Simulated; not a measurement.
Levels about the gap of amorphous Si$_{30}$N$_{45}$Nb$_{3}$ (78 atoms in a cell of 888 Å³, 3.27 g/cm³; zone centre alone, so wide bands show as single levels with stretches between that a denser mesh fills), at the geometry that PBE relaxed, where it gives 0.1 GPa on a denser mesh. The participation number counts the atoms over which a state spreads; weights are charges in smoothed Voronoi cells. The levels come from a single point, so bond lengths are those of that geometry. Method of the levels: PBE, scalar-relativistic without spin-orbit coupling. Sampling: the zone centre alone; Fermi-Dirac width 0.02 eV; no spin polarisation. At PBE the levels at both edges of the gap are localised: the filled one mostly on N, the empty one mostly on Nb.

A CHGNet melt-quench gave the starting glass, which DFT then relaxed. N atoms were pushed apart under 1.9 Å during the dynamics, to hinder bonds among them. The hot cell started wider than the set density and was brought back towards it in steps. It is the lowest in DFT energy of 2 quenches. It is a model cell: composition and starting density were chosen by hand, and all elements were melted together. No dispersion term was used. Its density started from a set value of 3.27 and ended at 3.27 g/cm³. Cooling (nominally 380 K/ps over its main leg) ran many orders faster than in experiment, which tends to leave more defects and strain. A cell of this size samples the disorder only roughly. Volume and shape were free in the relaxation. On a 2×2×2 Γ-centred mesh force components of up to 0.19 eV/Å stay, since the relaxation ran on the zone centre alone.

```tsv
E - E(highest filled), eV	filling	participation number	largest on	weight N	weight Nb	weight Si
-0.79	filled	26.2	N, 3 neighbours	0.86	0.05	0.09
-0.76	filled	22.1	N, 3 neighbours	0.88	0.03	0.09
-0.68	filled	19.7	N, 3 neighbours	0.88	0.02	0.10
-0.59	filled	16.2	N, 2 neighbours	0.87	0.04	0.09
-0.49	filled	16.8	N, 3 neighbours	0.89	0.04	0.08
-0.29	filled	10.5	N, 3 neighbours	0.87	0.06	0.08
0.00	filled	7.3	N, 3 neighbours	0.88	0.04	0.08
1.76	empty	4.2	Nb, 5 neighbours	0.34	0.55	0.11
1.87	empty	4.2	Nb, 5 neighbours	0.36	0.54	0.10
1.95	empty	5.1	Nb, 5 neighbours	0.32	0.56	0.11
2.11	empty	10.7	Nb, 5 neighbours	0.37	0.47	0.15
2.52	empty	7.3	Nb, 5 neighbours	0.37	0.49	0.14
2.58	empty	30.5	Nb, 5 neighbours	0.46	0.18	0.36
2.61	empty	15.0	Nb, 5 neighbours	0.41	0.41	0.18
```

Most localised among these are the empty levels at +1.76 and +1.87 eV. The latter is largest on a Nb atom, which has 5 neighbours (N 1.84 Å, N 1.93 Å, N 2.10 Å, N 2.25 Å, N 2.26 Å).
